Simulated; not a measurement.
A structure of Y-slab on GaSe (a run towards one local minimum of the spacing) (facing atoms over hollows or bridges; layers strained to one cell) off equilibrium:

```
CELL_PARAMETERS angstrom
      3.77091     0.00000     0.00000
     -1.88546     3.26571     0.00000
      0.00000     0.00000    34.13000
ATOMIC_POSITIONS crystal
  Se 0.66667 0.33333 0.26370
  Ga 0.33333 0.66667 0.29798
  Ga 0.33333 0.66667 0.37006
  Se 0.66667 0.33333 0.40434
  Y  0.33333 0.66667 0.48931
  Y  0.66667 0.33333 0.57164
  Y  0.33333 0.66667 0.65397
  Y  0.66667 0.33333 0.73630
```

Calculation: PBE+D3(BJ) (plane waves to 420 eV, PAW). Scalar-relativistic, without spin–orbit coupling. Its k-point mesh 15×15×1, Fermi–Dirac width 0.05 eV. A dipole correction is on.

Problem. What forces act on the atoms (eV/Å, in the order given)?

Solution. 
| atom | Fx | Fy | Fz |
|---|---|---|---|
| Se1 | 0.000 | 0.000 | -0.096 |
| Ga2 | 0.000 | 0.000 | 0.104 |
| Ga3 | 0.000 | 0.000 | -0.535 |
| Se4 | 0.000 | 0.000 | 1.100 |
| Y5 | 0.000 | 0.000 | -0.264 |
| Y6 | 0.000 | 0.000 | -0.250 |
| Y7 | 0.000 | 0.000 | 0.189 |
| Y8 | 0.000 | 0.000 | -0.248 |
